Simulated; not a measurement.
Structures of equal composition on the (115) surface of silicon: 2 pairs of surface atoms bonded, one Cl, on a paired Si at depth 0.0 Å; 2 pairs of surface atoms bonded, one Cl, on a one-bond Si at depth 0.8 Å; 2 pairs of surface atoms bonded, one Cl, on a paired Si at depth 1.1 Å. The slabs share one bottom face, and each structure is named by its start. These are constructed structures in small cells; real faces may alloy, dewet or reconstruct in larger ones, and not all known structures of the face are among them. The cells run are 2x1, with one Cl in each: energies are given per 1x1 cell, moments per 2x1 cell. Slabs of about 16 Å, Fermi-Dirac smearing of 0.025 eV. Bottom of the slabs: built like the top, H on every dangling bond, free. Relaxed from the named starts with such symmetry as they have, on meshes of like density; energies extrapolated to zero smearing; spin only where a row says so; no spin-orbit coupling, no U. Brackets mark spin-polarised runs, whose order is one that fits the cell. Where a second, spin-polarised start was run, the lower counts.

Method: PBE (plane waves to 420 eV, PAW).

Question: Order them by energy per 1x1 cell (lowest first) at the level PBE.

Answer: 2 pairs of surface atoms bonded, one Cl, on a paired Si at depth 1.1 Å (0.000 eV [spin, 1.0 μB a cell], gap 0.47 eV on the mesh), 2 pairs of surface atoms bonded, one Cl, on a paired Si at depth 0.0 Å (0.177 eV [spin, 1.0 μB a cell], gap 0.41 eV on the mesh), 2 pairs of surface atoms bonded, one Cl, on a one-bond Si at depth 0.8 Å (0.207 eV [spin, 1.0 μB a cell], gap 0.24 eV on the mesh)
